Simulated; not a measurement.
Start of a relaxation of (Zr,Sn)O2 alloy cell Sn7ZrO16 (built as monoclinic baddeleyite; relaxing it first with a machine-learned potential has already turned it into an α-PbO2-like structure):

```yaml
crystal:
  lattice:
    - [10.59929, -0.06345, -0.88367]
    - [-0.03204, 4.85737, -0.00361]
    - [0.46641, -0.00564, 5.78532]
  atoms:
    - { symbol: Sn, position: [0.12284, 0.50512, 0.66364] }
    - { symbol: Sn, position: [0.62733, 0.49391, 0.66404] }
    - { symbol: Sn, position: [0.37501, 0.50022, 0.33373] }
    - { symbol: Sn, position: [0.87493, 0.50060, 0.33388] }
    - { symbol: Zr, position: [0.37497, 0.99990, 0.82213] }
    - { symbol: Sn, position: [0.87487, 0.00047, 0.83605] }
    - { symbol: Sn, position: [0.12529, 0.00395, 0.16683] }
    - { symbol: Sn, position: [0.62499, 0.99572, 0.16732] }
    - { symbol: O, position: [0.03889, 0.23158, 0.89420] }
    - { symbol: O, position: [0.54158, 0.22626, 0.89489] }
    - { symbol: O, position: [0.46023, 0.77042, 0.10783] }
    - { symbol: O, position: [0.96036, 0.77429, 0.10736] }
    - { symbol: O, position: [0.46337, 0.72044, 0.60768] }
    - { symbol: O, position: [0.95989, 0.73146, 0.60605] }
    - { symbol: O, position: [0.03830, 0.27558, 0.39238] }
    - { symbol: O, position: [0.53795, 0.26236, 0.39635] }
    - { symbol: O, position: [0.20854, 0.77363, 0.89453] }
    - { symbol: O, position: [0.71125, 0.76861, 0.89471] }
    - { symbol: O, position: [0.28983, 0.22916, 0.10766] }
    - { symbol: O, position: [0.78919, 0.22709, 0.10686] }
    - { symbol: O, position: [0.28701, 0.27949, 0.60709] }
    - { symbol: O, position: [0.79009, 0.26861, 0.60542] }
    - { symbol: O, position: [0.21184, 0.73676, 0.39609] }
    - { symbol: O, position: [0.71146, 0.72435, 0.39327] }
```

All values below come from PBE (plane waves to 420 eV, PAW). Scalar-relativistic, without spin–orbit coupling. Its k-point mesh 2×4×4, Fermi–Dirac width 0.01 eV.

Held fixed: nothing of the cell; free forces relaxed under 0.03 eV/Å.

Task: What does it relax into, and how much energy is released?

Result: The energy falls by 0.039 eV, and the end has space group P2.

```yaml
crystal:
  lattice:
    - [10.55841, -0.04501, -0.86684]
    - [-0.02326, 4.83243, 0.00083]
    - [0.47445, 0.00058, 5.79282]
  atoms:
    - { symbol: Sn, position: [0.12372, 0.50574, 0.66642] }
    - { symbol: Sn, position: [0.62629, 0.49417, 0.66642] }
    - { symbol: Sn, position: [0.37500, 0.50003, 0.32873] }
    - { symbol: Sn, position: [0.87499, 0.50004, 0.33364] }
    - { symbol: Zr, position: [0.37497, 0.00000, 0.81688] }
    - { symbol: Sn, position: [0.87499, 0.00002, 0.83545] }
    - { symbol: Sn, position: [0.12561, 0.00314, 0.16793] }
    - { symbol: Sn, position: [0.62441, 0.99682, 0.16794] }
    - { symbol: O, position: [0.03963, 0.22970, 0.89278] }
    - { symbol: O, position: [0.53934, 0.22764, 0.89532] }
    - { symbol: O, position: [0.46016, 0.77095, 0.10630] }
    - { symbol: O, position: [0.96095, 0.77231, 0.10807] }
    - { symbol: O, position: [0.46244, 0.71837, 0.60840] }
    - { symbol: O, position: [0.96041, 0.73180, 0.60709] }
    - { symbol: O, position: [0.03943, 0.27596, 0.39223] }
    - { symbol: O, position: [0.53621, 0.25885, 0.39807] }
    - { symbol: O, position: [0.21066, 0.77227, 0.89538] }
    - { symbol: O, position: [0.71039, 0.77023, 0.89282] }
    - { symbol: O, position: [0.28982, 0.22909, 0.10624] }
    - { symbol: O, position: [0.78903, 0.22776, 0.10804] }
    - { symbol: O, position: [0.28758, 0.28164, 0.60836] }
    - { symbol: O, position: [0.78959, 0.26817, 0.60705] }
    - { symbol: O, position: [0.21381, 0.74123, 0.39816] }
    - { symbol: O, position: [0.71057, 0.72408, 0.39228] }
```
